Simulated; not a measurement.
## Be under a change: Zn on a Be site, symmetric start

Consider a 16-atom supercell of Be in the hcp (Mg type) structure (space group P6_3/mmc, No. 194; a = 2.2631 Å, c = 3.5631 Å) at its relaxed geometry.

The change: one Be atom is replaced by Zn, atoms relaxed at fixed cell.

Computed with r2SCAN, spin-orbit coupling left out, earlier PAW set. Settings: 9×9×9 k-points, 0.05 eV Fermi–Dirac smearing.

```tsv
quantity	base	changed	shift
largest displacement of a host atom from its site in the perfect cell	–	0.05 Å	–
mean distance from the defect site to its nearest host atoms	2.21 Å	2.25 Å	+0.04 Å
```

Final structure:

```yaml
crystal:
  lattice:
    - [4.52630, 0.00000, -3.56313]
    - [-2.26315, 3.91989, 0.00000]
    - [4.52630, 0.00000, 3.56313]
  atoms:
    - { symbol: Zn, position: [0.70849, 0.33349, 0.45849] }
    - { symbol: Be, position: [0.70895, 0.83395, 0.45895] }
    - { symbol: Be, position: [0.96342, 0.33495, 0.71342] }
    - { symbol: Be, position: [0.96342, 0.84190, 0.71342] }
    - { symbol: Be, position: [0.20797, 0.33297, 0.95797] }
    - { symbol: Be, position: [0.20748, 0.83248, 0.95748] }
    - { symbol: Be, position: [0.45348, 0.33274, 0.20348] }
    - { symbol: Be, position: [0.45348, 0.82422, 0.20348] }
    - { symbol: Be, position: [0.04838, 0.16274, 0.28861] }
    - { symbol: Be, position: [0.04838, 0.67424, 0.28861] }
    - { symbol: Be, position: [0.28340, 0.16291, 0.54241] }
    - { symbol: Be, position: [0.29198, 0.66676, 0.54154] }
    - { symbol: Be, position: [0.53861, 0.16274, 0.79838] }
    - { symbol: Be, position: [0.53861, 0.67424, 0.79838] }
    - { symbol: Be, position: [0.79241, 0.16291, 0.03340] }
    - { symbol: Be, position: [0.79154, 0.66676, 0.04198] }
```

The cell is small, so the values are those of an ordered compound at a high defect concentration; dilute-limit values will differ. The defect started on the symmetric site and kept its symmetry, so it may sit on a saddle. The defect cell is not spin-polarised.
